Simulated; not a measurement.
Cell A: HfO2 (P2₁/c), 12 atoms in the cell, k-point mesh 8×8×8 on the run's own vectors.
```xyz
12
Lattice="5.1608 0.0000 -0.0047 0.0000 5.2123 0.0000 -0.8924 0.0000 5.2767" Properties=species:S:1:pos:R:3 pbc="T T T"
Hf     0.7909     2.3827     3.7368
Hf     3.4775     2.8295     1.5351
Hf     3.0313     4.9889     4.1735
Hf     1.2371     0.2234     1.0985
O      1.4463     3.8716     5.1518
O      2.8221     1.3407     0.1202
O      2.3759     1.2655     2.7585
O      1.8925     3.9468     2.5135
O      0.0357     1.7133     1.8381
O      4.2327     3.4990     3.4339
O      4.6789     4.3194     0.7955
O     -0.4105     0.8928     4.4765
```

Cell B: HfO2 (Pca2₁), 12 atoms in the cell, k-point mesh 8×8×8 on the run's own vectors.
```cif
data_Hf4O8
_chemical_formula_sum 'Hf4 O8'
_space_group_name_H-M_alt 'Pca21'
_space_group_IT_number 29
_space_group_name_Hall 'P 2c -2ac'
_cell_length_a 5.29359
_cell_length_b 5.06906
_cell_length_c 5.10114
_cell_angle_alpha 90.000
_cell_angle_beta 90.000
_cell_angle_gamma 90.000
loop_
_atom_site_label
_atom_site_type_symbol
_atom_site_symmetry_multiplicity
_atom_site_Wyckoff_symbol
_atom_site_fract_x
_atom_site_fract_y
_atom_site_fract_z
_atom_site_occupancy
Hf1 Hf 4 a 0.03260 0.26630 0.24000 1
O1 O 4 a 0.36541 0.06761 0.38315 1
O2 O 4 a 0.22923 0.53721 0.48984 1
```

Cell C: HfO2 (P4₂/nmc), 6 atoms in the cell, k-point mesh 10×10×8 on the run's own vectors.
```cif
data_Hf2O4
_chemical_formula_sum 'Hf2 O4'
_space_group_name_H-M_alt 'P 1'
_space_group_IT_number 1
_cell_length_a 3.60432
_cell_length_b 3.60432
_cell_length_c 5.26356
_cell_angle_alpha 90.000
_cell_angle_beta 90.000
_cell_angle_gamma 90.000
loop_
_space_group_symop_operation_xyz
  'x, y, z'
loop_
_atom_site_label
_atom_site_type_symbol
_atom_site_fract_x
_atom_site_fract_y
_atom_site_fract_z
_atom_site_occupancy
Hf1 Hf 0.50000 0.50000 0.50000 1
Hf2 Hf 0.00000 0.00000 0.00000 1
O1 O 0.00000 0.50000 0.69329 1
O2 O 0.00000 0.50000 0.19329 1
O3 O 0.50000 0.00000 0.80671 1
O4 O 0.50000 0.00000 0.30671 1
```

All numbers come from an electronic-structure code, plane waves with PAW, the program's default PAW set, cutoff 420 eV. The structures are at rest with PBE. Neutral cells; Fermi-Dirac smearing of at most 0.05 eV in the solids, energies taken to zero width. No structure search was made; lower ones may exist. Spin-orbit coupling is left out. A dispersion term ran beside these levels; it doesn't touch the electrons. Gaps are highest filled to lowest empty Kohn-Sham level on the run's k-point mesh, states of defects and surfaces included; edges off the mesh make the true gap smaller, and under 0.08 eV counts as none.

Task: Rank these by band gap (eV) (lowest first), as PBE gives it.

Result: A (4.04 (indirect)), B (4.37 (indirect)), C (4.67 (indirect))
